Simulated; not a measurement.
TiAl (1 0 0) on alpha cristobalite (1 0 0) (film strained to the substrate, faces as cut)

A periodic stack without vacuum, TiAl (1 0 0) on alpha cristobalite (1 0 0) (film strained to the substrate, faces as cut): substrate slab Si12O24, film Al12Ti9, surface cells [[0, 1], [-1, 0]] and [[-2, 1], [-1, -1]], film strained by +1.4 and +3.2 %, faces O/O and Al/Al as cut (like faces can put a slab off its formula).

The start was prepared with a machine-learned potential, and the result is one local minimum, with the in-plane cell held and forces under 0.04 eV/Å; the film can end far from its bulk form.

The numbers are results of PBE (plane waves to 420 eV, PAW), not measurements. Scalar-relativistic, without spin–orbit coupling; the runs are not spin-polarised; PBE gaps are too small against experiment. Its k-point mesh 4×5×1, Fermi–Dirac width 0.05 eV.

The interface area is 36.1 Å², the period is 26.21 Å and the gaps between the outermost planes at the two interfaces is 1.69 and 1.69 Å. The Al–Si contacts across the interfaces within 1.22 times the sum of covalent radii comes out as 2, mean 2.55 Å and the Al–O contacts across the interfaces within 1.22 times the sum of covalent radii is 2, mean 1.74 Å.

```
CELL_PARAMETERS angstrom
      7.09879     0.00001    -0.01398
      0.00002     5.08303     0.01399
      1.13136     0.91937    26.20943
ATOMIC_POSITIONS crystal
  Si 0.73595 0.73658 0.17430
  Si 0.26649 0.14267 0.06276
  Si 0.49774 0.24231 0.15421
  Si 0.02948 0.64921 0.08146
  O  0.90892 0.67933 0.13440
  O  0.56031 0.54165 0.16512
  O  0.45361 0.22581 0.09350
  O  0.66810 0.04081 0.16759
  O  0.21615 0.83866 0.08246
  O  0.90869 0.73445 0.03234
  O  0.09301 0.34059 0.07915
  O  0.30777 0.17229 0.18912
  Si 0.71409 0.69240 0.36408
  Si 0.23204 0.13056 0.24836
  Si 0.46892 0.19749 0.34373
  Si 0.98076 0.62744 0.26878
  O  0.90176 0.64958 0.32756
  O  0.54504 0.49429 0.35098
  O  0.40854 0.17403 0.28492
  O  0.63785 0.99253 0.35659
  O  0.15463 0.83097 0.25698
  O  0.80626 0.68884 0.23202
  O  0.05896 0.33082 0.26064
  O  0.28218 0.14487 0.38064
  Si 0.69058 0.67042 0.54954
  Si 0.19670 0.08256 0.43813
  Si 0.45722 0.17956 0.53086
  Si 0.95222 0.58052 0.45811
  O  0.89261 0.61938 0.51849
  O  0.53240 0.48386 0.52465
  O  0.36143 0.11318 0.47821
  O  0.63678 0.98126 0.53895
  O  0.12485 0.77901 0.44150
  O  0.77167 0.64161 0.42315
  O  0.02103 0.27849 0.45073
  O  0.31097 0.15332 0.57991
  Al 0.32677 0.20881 0.64458
  Al 0.00213 0.86278 0.65289
  Al 0.67514 0.55556 0.64536
  Ti 0.32643 0.69482 0.70115
  Ti 0.99769 0.35160 0.70137
  Ti 0.66083 0.04174 0.69954
  Al 0.32187 0.18721 0.75290
  Al 0.98653 0.85005 0.75467
  Al 0.65538 0.52613 0.75169
  Ti 0.31361 0.67792 0.80645
  Ti 0.98146 0.34091 0.80620
  Ti 0.64560 0.01369 0.80470
  Al 0.30653 0.17015 0.85970
  Al 0.97167 0.83161 0.85888
  Al 0.63840 0.49899 0.85696
  Ti 0.29678 0.66563 0.91129
  Ti 0.96118 0.32222 0.91075
  Ti 0.63290 0.98030 0.91015
  Al 0.29184 0.16312 0.96614
  Al 0.94384 0.81404 0.96775
  Al 0.62012 0.47375 0.95864
```
